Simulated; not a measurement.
```xyz
16
Lattice="4.2380 0.0000 0.0000 -2.1190 3.6702 0.0000 0.0000 0.0000 27.6787" Properties=species:S:1:pos:R:3 pbc="T T T"
Hg     0.0000     0.0000    -0.0048
S      0.0000     0.0000     2.5990
Hg     0.0000     4.8936     3.4565
S      0.0000     4.8936     6.0554
Hg     0.0000     2.4468     6.9141
S      0.0000     2.4468     9.5180
Hg     0.0000     4.8936    10.3755
S      0.0000     4.8936    12.9786
Hg     0.0000     2.4468    13.8358
S      0.0000     2.4468    16.4390
Hg     0.0000     4.8936    17.2961
S      0.0000     4.8936    19.8991
Hg     0.0000     2.4468    20.7562
S      0.0000     2.4468    23.3593
Hg     0.0000     4.8936    24.2164
S      0.0000     4.8936    26.8153
```

The numbers are results of PBE (plane waves to 420 eV, PAW), not measurements. Scalar-relativistic, without spin–orbit coupling; with elements this heavy it can move edges by tenths of an eV. Its k-point mesh 12×12×2, Fermi–Dirac width 0.01 eV.

**Question.** Which polytype is this, and how does it compare with the cubic form?

**Answer.** HgS 8H (hchhhhhc), stacking ACBCBCBC, hexagonality 75 %, space group P3m1 (a stacking that need not occur in nature); +2.2 meV/atom against 3C, layer spacing over a = 0.8164 (ideal 0.8165).
